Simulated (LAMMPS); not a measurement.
LAMMPS 22 Jul 2025, classical MD, BKS: SiO2, 1536 atoms.

```
Property                                                                                                   Result
-----------------------------------------------  ----------------------------------------------------------------
task                                                                                                      MD, nve
potential                                                                                                     BKS
copies of the repeat unit                                                                                   4×4×4
shape (slab and sphere leave vacuum in the box)                                                              bulk
steps                                                                                                        2000
timestep                                                                                                     1 fs
thermo                                                                                                         50
kspace_style                                                                                                 pppm
kspace_accuracy                                                                                            0.0001
pair cutoff                                                                                                  10 Å
newton                                                                                               on (default)
atom_modify sort (bins of 2 Å where set)                                                           1000 (default)
comm_style                                                                                        brick (default)
kspace_modify                                                                           order 5 diff ik (default)
box                                                                                          29.2 × 29.2 × 29.2 Å
start                                            generated ideal β-cristobalite lattice, warmed in an untimed run
```

All runs start from one configuration, warmed at this fixed volume for 1000 steps under a thermostat at 600 K. The run at a skin of 2 Å has a mean temperature of 623 K and a mean pressure of -1.2 GPa.

One run each, on a shared machine, so no times are given.

With neigh_modify every 1 delay 0 check yes, skins of 0.1, 0.3, 0.5, 1, 1.5, 2, 3 Å were run. Further schedules:
- skin 0.3 Å, every 100 delay 0 check no
- skin 2 Å, every 10 delay 0 check yes
- skin 2 Å, every 1 delay 10 check yes
- skin 1 Å, every 100 delay 0 check no
- skin 0.3 Å, every 1 delay 10 check yes
- skin 0.3 Å, every 20 delay 0 check no
- skin 1 Å, every 20 delay 0 check no

A schedule rebuilds too seldom if it shows a dangerous build, fails, or (with check no) rebuilds less often than the check at every step does at that skin. With check yes, a slightly lower count alone doesn't count as too seldom.

How often does the distance check rebuild the lists at each skin, and which schedules rebuild too seldom?

With the check at every step the rebuilds are 730 at 0.1 Å, 285 at 0.3 Å, 168 at 0.5 Å, 70 at 1 Å, 31 at 1.5 Å, 15 at 2 Å, 3 at 3 Å. Too seldom: skin 0.3 Å, every 100 delay 0 check no; skin 1 Å, every 100 delay 0 check no; skin 0.3 Å, every 1 delay 10 check yes; skin 0.3 Å, every 20 delay 0 check no.

```
setting                                 rebuilds  dangerous builds  list entries an atom  change of the total energy (meV/atom)
--------------------------------------  --------  ----------------  --------------------  -------------------------------------
skin 0.1 Å, every 1 delay 0 check yes        730                 —                   133                                 −0.058
skin 0.3 Å, every 1 delay 0 check yes        285                 —                   142                                 −0.058
skin 0.5 Å, every 1 delay 0 check yes        168                 —                   152                                 −0.058
skin 1 Å, every 1 delay 0 check yes           70                 —                   176                                 −0.058
skin 1.5 Å, every 1 delay 0 check yes         31                 —                   196                                 −0.058
skin 2 Å, every 1 delay 0 check yes           15                 —                   221                                 −0.058
skin 3 Å, every 1 delay 0 check yes            3                 —                   277                                 −0.058
skin 0.3 Å, every 100 delay 0 check no        20       not counted                   142                                  −0.24
skin 2 Å, every 10 delay 0 check yes          14                 0                   221                                 −0.058
skin 2 Å, every 1 delay 10 check yes          15                 0                   221                                 −0.058
skin 1 Å, every 100 delay 0 check no          20       not counted                   176                                 −0.058
skin 0.3 Å, every 1 delay 10 check yes       200               200                   142                                 −0.058
skin 0.3 Å, every 20 delay 0 check no        100       not counted                   142                                 −0.061
skin 1 Å, every 20 delay 0 check no          100       not counted                   176                                 −0.058
```

Where the energy changes as in the checked runs, the late rebuilds cost nothing that shows in this run. List entries are as LAMMPS prints them (Ave neighs/atom).
